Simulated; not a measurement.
Impurities on the O(2,4-fold) site of monoclinic HfO2. The bounds on chemical potentials count only the phases computed here; "not settled" covers levels within 0.1 eV of a band edge and carriers that are partly localised.

Method: PBE, PAW (plane waves to 420 eV). Set-up: 96-site cell; 2×2×2 shifted k-points; host gap 4.04 eV; charged states image-corrected; no spin–orbit coupling; not converged in cell size; flagged in the runs: for all four defects a host whose relaxation on this sampling wasn't shown to rest, and for C, S and H a strain field that reaches the edge of the cell.

```
impurity  neighbours in the neutral state (Å)         moment (μB)  E_f of the neutral state (eV; limit and bounding phases)               levels above the VBM (eV)
--------  -----------------------------------  ------------------  --------------------------------------------------------  --------------------------------------
C          Hf 2.23, Hf 2.25, Hf 2.28, Hf 2.39                 2.0                               5.83 (Hf-rich, HfC (Fm-3m))  (+1/0) 0.96; (0/−1) 1.46; (−1/−2) 1.79
N          Hf 2.15, Hf 2.17, Hf 2.22, Hf 2.44                 1.0                             3.62 (Hf-rich, rock-salt HfN)                (+1/0) 0.35; (0/−1) 0.45
S          Hf 2.36, Hf 2.42, Hf 2.48, Hf 2.48  not spin-polarised                           3.04 (Hf-rich, Hf2S (P6_3/mmc))                             (+1/0) 0.23
H          Hf 2.17, Hf 2.17, Hf 2.27, Hf 2.38                 1.0                             1.58 (Hf-rich, HfH2 (I4/mmm))                (+1/0) 3.75; (0/−1) 3.93
```

Deep levels: C, N, S, H. Shallow donors: none. Shallow acceptors: none. No level in the gap: none. Not decided here: none.
